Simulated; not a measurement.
Migration barriers: C vacancy in ZrC (Fm-3m), neutral cell

Defect migration in ZrC (Fm-3m): C vacancy, neutral cell. Computed with PBE, PAW (plane waves to 420 eV).

Cell of 64 host sites held at the relaxed PBE lattice; a 2×2×2 k-point mesh shifted by half a step; Fermi-Dirac width 0.10 eV, spin-restricted; finite-size errors left in. Energies are static. Forms of the defect that were not tried may lie lower.

Barriers: single points on a 3×3×3 k-point mesh shifted by half a step at the bands' geometries (they differ from the bands' own by up to 0.14 eV, and are uncertain by about as much).

| Route | Start site over the lowest site run (eV) | Hop (Å) | Forward barrier (eV) | Backward barrier (eV) | Neighbours at the start | Neighbours at the saddle | Saddle order | Forward, on the band's own sampling (eV) |
|---|---|---|---|---|---|---|---|---|
| one C atom jumps into the vacancy from a nearby C site | 0.00 | 3.30 | 4.12 | 4.12 | 4 Zr at 2.35, 2 Zr at 2.36 Å | 2 Zr at 2.03 Å | not checked, on a symmetry element | 3.98 |

Paths come from nudged elastic bands with a climbing image.  A band can be held on a symmetry element, so unchecked saddle points there may be too high.

The whole set of runs took around 1.6 core-hours (rough).
